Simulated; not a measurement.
The reference is InP in the zinc blende structure (space group F-43m, No. 216; a = 5.878 Å). Axes: x, y, z lie along the cube axes.

Structures relaxed with PBEsol, scalar-relativistic without spin-orbit coupling.

Base:

Simulated powder pattern, Cu Kα1, λ = 1.54056 Å (kinematic, ideal powder, no thermal factors, no anomalous dispersion; the 8 strongest lines at most, above 2 %, up to 2θ = 90°):

| 2θ (°) | I/Imax (%) | hkl |
|---|---|---|
| 26.24 | 100 | (111) |
| 30.39 | 26 | (200) |
| 43.51 | 56 | (220) |
| 51.52 | 45 | (311) |
| 63.22 | 8.8 | (400) |
| 69.66 | 18 | (331) |
| 79.87 | 18 | (422) |
| 85.82 | 14 | (333) |

One thing is altered: biaxial strain +1.00 %, plane normal [001], relaxed out of plane (Cartesian); in-plane vectors clamped, the third vector and the atoms free.

After the change:

Simulated powder pattern, Cu Kα1, λ = 1.54056 Å (kinematic, ideal powder, no thermal factors, no anomalous dispersion; the 8 strongest lines at most, above 2 %, up to 2θ = 90°):

| 2θ (°) | I/Imax (%) | hkl |
|---|---|---|
| 26.16 | 100 | (111) |
| 30.08 | 17 | (200) |
| 43.06 | 19 | (202) |
| 43.54 | 37 | (220) |
| 51.08 | 31 | (311) |
| 51.93 | 15 | (131) |
| 69.68 | 12 | (331) |
| 79.27 | 12 | (422) |

The indices refer to the base's conventional cell; one index is shown for lines that coincide. The space group is now I-4m2 (No. 119).

No phonon test of stability was made.
